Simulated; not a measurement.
**PBE against r2SCAN: PbTiO3, biaxial strain −3.22 %, plane normal [110], relaxed out of plane**

Consider PbTiO$_{3}$ in the cubic perovskite structure (space group Pm-3m, No. 221; a = 3.967 Å). Axes: x, y, z lie along the cube axes.

(Cell as relaxed with PBE.)

Levels (PAW, earlier PAW set): PBE (420 eV, no SOC); r2SCAN (500 eV, no spin-orbit coupling).

Each level relaxes its own structure.

```
base                      PBE    r2SCAN
-------------------  --------  --------
volume per atom      12.48 Å³  12.19 Å³
lattice parameter a   3.967 Å   3.936 Å
band gap              1.66 eV   1.93 eV
```

One thing is altered: compressive biaxial strain of 3.22 % in the plane normal to [110], as in epitaxy on a mismatched substrate; the out-of-plane cell vector and the atoms relax.

```csv
quantity,PBE,r2SCAN
energy relative to the base (free energy F),+29 meV/atom,___
band gap,1.36 eV,___
mean in-plane stress (compression positive),+12.0 GPa,___
volume per atom,11.99 Å³,___
```

Question: Predict the r2SCAN column.

Answer: 
- energy relative to the base (free energy F), r2SCAN: +31 meV/atom
- band gap, r2SCAN: 1.62 eV
- mean in-plane stress (compression positive), r2SCAN: +13.4 GPa
- volume per atom, r2SCAN: 11.70 Å³

PBE's energy relative to the base lies 2.6 meV/atom below r2SCAN's; PBE's band gap lies 0.26 eV below r2SCAN's; PBE's in-plane stress lies 1.4 GPa below r2SCAN's; PBE's volume per atom lies 0.282 Å³ above r2SCAN's (2.4 %). Neither level is exact; r2SCAN is the comparison here, not a measurement.

With Pb present, leaving out spin-orbit coupling can change the band edges. Stability against distortions was not tested. All final runs are without spin polarisation. Many cubic perovskites are stable only at high temperature; tilts and polar distortions were not tested. This is not the structure that PbTiO3 has at room temperature and ambient pressure.
